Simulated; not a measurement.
rutile SnO2: the defect S on the O site (S_O)

Calculation: PBE, PAW (plane waves to 420 eV). The supercell holds 72 host sites (2×2×3 repeats of the unit cell), with a 2×2×2 shifted k-point sampling for the final energies. Site at the start: the O site. Charged cells carry a point-charge image correction with potential alignment at far atoms. Dielectric constants: PBE linear response of the host. Host gap at this level: 0.68 eV. Finite-size and sampling errors can reach tenths of an eV here. PBE underestimates the host's gap, which shifts levels and can delocalise carriers. Spin–orbit coupling is left out; it is small for this host's band edges (O 2p and Sn 5s). Each state is the lowest found from its start.

Formation energies E_f are given with the Fermi level at the valence-band maximum. Chemical conditions: Sn-rich (Δμ(O) = -2.31 eV, Δμ(S) = -0.72 eV, bounded by litharge SnO, orthorhombic SnS; only phases computed here count, gases as isolated molecules at 0 K). Reference phases: O: O2 molecule in a box, S: S8 molecule in a box.

```tsv
charge	moment (μB)	largest move off a lattice site (Å)	image correction with alignment (eV)	E_f, Sn-rich (eV)
+1†	1.0	0.35	0.30	–
0	not spin-polarised	0.51	0.00	2.31
−1*	quenched	0.50	–	–
```

* At this level the carrier isn't localised at the defect: at charge −1 electrons occupy the conduction band. Such a state is shallow or no state of the defect, and this cell gives it no level.

† Not settled in this cell, so no level is given: charge +1: level within 0.1 eV of a band edge or past it.

Starting moments that weren't kept: charge −1 began with 1 μB and ended with 0.0.

Flagged in the runs: a host whose relaxation on this sampling wasn't shown to rest, a strain field that reaches the edge of the cell.

All states together cost roughly 3 core-hours.
